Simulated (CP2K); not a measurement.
CP2K 2026.2, DFT, PBE, Gaussian and plane waves, DZVP-MOLOPT bases, GTH-PBE potentials: InPd, atoms displaced (from the phase in space group 221, mp-21215), 2 atoms. Basis and mesh were picked for this test and aren't claimed converged.

```json
{
  "cell": "3.27, 3.27, 3.27 Å; 90, 90, 90°",
  "distance_to_the_nearest_atom": "2.80 to 2.80 Å",
  "task": "scf",
  "basis": "Pd=DZVP-MOLOPT-SR-GTH-q18 In=DZVP-MOLOPT-SR-GTH-q13",
  "GLOBAL/RUN_TYPE": "ENERGY_FORCE",
  "GLOBAL/PRINT_LEVEL": "LOW",
  "QS/METHOD": "GPW",
  "QS/EPS_DEFAULT": "1e-12",
  "MGRID/CUTOFF": "400 Ry",
  "MGRID/REL_CUTOFF": "50 Ry",
  "SCF/SCF_GUESS": "ATOMIC",
  "SCF/EPS_SCF": "1e-06",
  "SCF/MAX_SCF": "150",
  "SCF/DIAGONALIZATION/ALGORITHM": "STANDARD",
  "SCF/ADDED_MOS": "6",
  "SCF/SMEAR/METHOD": "FERMI_DIRAC",
  "SCF/SMEAR/ELECTRONIC_TEMPERATURE": "[K] 1000",
  "KPOINTS/SCHEME": "MONKHORST-PACK 6 6 6",
  "KPOINTS/GAMMA_CENTERED": "T",
  "GLOBAL/PREFERRED_DIAG_LIBRARY": "ELPA (default)",
  "MGRID/NGRIDS": "4 (default)",
  "basis_functions": "50"
}
```

Settings of this run: SCF/MIXING/METHOD = KERKER_MIXING, SCF/MIXING/ALPHA = 0.15, SCF/MIXING/NBUFFER = 8, SCF/MIXING/BETA = 0.5; 2 ranks.

```tsv
step	method	convergence	change of energy (Ha)
1	NoMix/Diag.	1.08044865	-1.84E+02
2	Kerker/Diag.	0.23065199	-2.94E+00
3	Kerker/Diag.	0.04168996	1.77E+00
4	Kerker/Diag.	0.02101761	7.78E-01
5	Kerker/Diag.	0.01093325	3.82E-01
6	Kerker/Diag.	0.00589799	1.93E-01
7	Kerker/Diag.	0.00398346	9.99E-02
8	Kerker/Diag.	0.00427357	5.25E-02
9	Kerker/Diag.	0.00393861	2.78E-02
10	Kerker/Diag.	0.00339805	1.46E-02
11	Kerker/Diag.	0.00283682	7.33E-03
12	Kerker/Diag.	0.00232805	3.27E-03
13	Kerker/Diag.	0.00189384	9.55E-04
14	Kerker/Diag.	0.00153440	-3.72E-04
…	…	…	…
29	Kerker/Diag.	0.00007921	-5.93E-04
30	Kerker/Diag.	0.00006622	-5.16E-04
31	Kerker/Diag.	0.00005547	-4.48E-04
32	Kerker/Diag.	0.00004654	-3.88E-04
33	Kerker/Diag.	0.00003911	-3.36E-04
34	Kerker/Diag.	0.00003292	-2.90E-04
35	Kerker/Diag.	0.00002774	-2.50E-04
36	Kerker/Diag.	0.00002341	-2.15E-04
…	…	…	…
49	Kerker/Diag.	0.00000277	-2.88E-05
50	Kerker/Diag.	0.00000236	-2.46E-05
51	Kerker/Diag.	0.00000201	-2.10E-05
52	Kerker/Diag.	0.00000171	-1.79E-05
53	Kerker/Diag.	0.00000146	-1.53E-05
54	Kerker/Diag.	0.00000124	-1.31E-05
55	Kerker/Diag.	0.00000106	-1.11E-05
56	Kerker/Diag.	0.00000090	-9.52E-06
```

It converged after 56 SCF steps.

**Question.** Which change of one setting makes this cycle converge in far fewer steps?

**Answer.** One answer among several that fit: SCF/MIXING/METHOD = PULAY_MIXING (11 SCF steps) or SCF/MIXING/METHOD = BROYDEN_MIXING (14 SCF steps), all else kept. The first change moves the result by: energy under 0.001 meV/atom, forces (largest component) under 0.001 meV/Å. Counts are of single runs.
